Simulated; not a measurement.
Terminations of the (115) surface of silicon, measured from the surface '2 pairs of surface atoms bonded, B on one of 6 surface atoms (three bonds, no cap there), Cl on every dangling bond elsewhere'. Atoms come from or go to: B: alpha boron, C: graphite, Cl: ½ Cl2(g), Ge: germanium, H: ½ H2(g), P: black phosphorus, Si: silicon. ΔE is the energy of forming the row's surface from that one (negative: more stable at these reservoirs); the vacuum level's shift is aligned on the shared bottom. No zero-point or thermal terms. These are constructed structures in small cells; real faces may alloy, dewet or reconstruct in larger ones, and not all known structures of the face are among them. Slabs of about 16 Å, Fermi-Dirac smearing of 0.025 eV. Bottom of the slabs: built like the top, H on every dangling bond, free. Relaxed from the named starts with such symmetry as they have, on meshes of like density; energies extrapolated to zero smearing; spin only where a row says so; no spin-orbit coupling, no U. Brackets mark spin-polarised runs, whose order is one that fits the cell. Where a second, spin-polarised start was run, the lower counts. A dash marks a value that is undefined for that row (no clear gap, or no work function of a gapped slab) or was not read reliably on its mesh.

These are PBE (plane waves to 420 eV, PAW) values and carry that method's errors.

| surface | atoms added per 1x1 | ΔE per 1x1 (eV) | slab gap (eV) | shift of the vacuum level (eV) |
|---|---|---|---|---|
| 2 pairs of surface atoms bonded, H on both atoms of one pair (paired Si at depth 1.1 Å) alone | -0.5 B, -2.5 Cl, +1 H, +0.5 Si | 4.70 | 0.80 | -0.86 |
| 2 pairs of surface atoms bonded, Cl on both atoms of one pair (paired Si at depth 0.0 Å) alone | -0.5 B, -1.5 Cl, +0.5 Si | ? | 0.25 | -0.19 |
| 2 pairs of surface atoms bonded, H on all but both atoms of one pair (paired Si at depth 0.0 Å) | -0.5 B, -2.5 Cl, +2 H, +0.5 Si | 4.02 | 0.80 | -0.93 |
| 2 pairs of surface atoms bonded, Cl on both atoms of one pair (paired Si at depth 1.1 Å) alone [spin start, no net moment] | -0.5 B, -1.5 Cl, +0.5 Si | 3.12 | 0.79 | -0.46 |
| unpaired: 0 pairs of surface atoms bonded, H on every dangling bond (like top atoms buckled by 1.1 Å) | -0.5 B, -2.5 Cl, +5 H, +0.5 Si | 3.13 | 1.19 | -1.06 |
| 2 pairs of surface atoms bonded, C on one of 6 atoms under the surface, Cl on every dangling bond | -0.5 B, +0.5 C, +0.5 Cl | -0.65 | 1.04 | 0.06 |
| 2 pairs of surface atoms bonded, Ge on one of 6 atoms of the third shell, no caps | -0.5 B, -2.5 Cl, +0.5 Ge | 5.70 | 0.45 | -0.77 |
| 2 pairs of surface atoms bonded, H on both atoms of one pair (paired Si at depth 0.0 Å) alone | -0.5 B, -2.5 Cl, +1 H, +0.5 Si | ? | 0.26 | -0.80 |
| 2 pairs of surface atoms bonded, one H, on a one-bond Si at depth 0.8 Å [spin, 1.0 μB a cell] | -0.5 B, -2.5 Cl, +0.5 H, +0.5 Si | 5.43 | ? | -0.83 |
| 2 pairs of surface atoms bonded, H on 5 of 6 dangling bonds, none on a one-bond Si at depth 0.8 Å [spin, 1.0 μB a cell] | -0.5 B, -2.5 Cl, +2.5 H, +0.5 Si | 3.58 | 0.67 | -1.03 |
| 2 pairs of surface atoms bonded, P on one of 6 surface atoms, no caps [spin, 1.0 μB a cell] | -0.5 B, -2.5 Cl, +0.5 P | 5.11 | 0.42 | -0.74 |
| 2 pairs of surface atoms bonded, C on one of 6 surface atoms, Cl on every dangling bond | -0.5 B, +0.5 C, +0.5 Cl | -0.37 | 1.19 | 0.06 |

Question: Fill in the missing entries.

Answer: 
- 2 pairs of surface atoms bonded, Cl on both atoms of one pair (paired Si at depth 0.0 Å) alone, ΔE per 1x1 (eV): 3.53
- 2 pairs of surface atoms bonded, H on both atoms of one pair (paired Si at depth 0.0 Å) alone, ΔE per 1x1 (eV): 5.10
- 2 pairs of surface atoms bonded, one H, on a one-bond Si at depth 0.8 Å [spin, 1.0 μB a cell], slab gap (eV): 0.21
